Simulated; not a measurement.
Start from LaP in the CsCl type structure (space group Pm-3m, No. 221; a = 3.6493 Å; a hypothetical phase, not in the database extracts checked; relaxed with 0.1 eV smearing). Axes: x, y, z lie along the cube axes.

Computed with r2SCAN/PAW, without spin-orbit coupling.

Before the change:

| Item | Result |
|---|---|
| Shortest interatomic distance | 316.0 pm |

Modification: the symmetric strain tensor [0.0151 0.0060 0.0152; 0.0060 0.0093 0.0010; 0.0152 0.0010 0.0026]; the atoms relax in the strained cell.

### Question
What does the calculation give for the stress after the change?

### Answer
The stress (xx, yy, zz, yz, xz, xy; compression positive) amounts to (-2.7, -1.8, -1.2, 0.1, 0.5, 0.2) GPa.

### Question
What happens to the energy relative to the base?

### Answer
The energy rises by 3.5 meV/atom.

### Question
Estimate the effect on the shortest interatomic distance.

### Answer
The shortest interatomic distance shrinks by 1.4 pm (316.0 pm → 314.6 pm).

The shear stresses have the sign that drives the shear further, so the cubic CsCl-type cell is elastically unstable against such a shear and is held only by its symmetry. No phonon test of stability was made. The final runs are not spin-polarised.
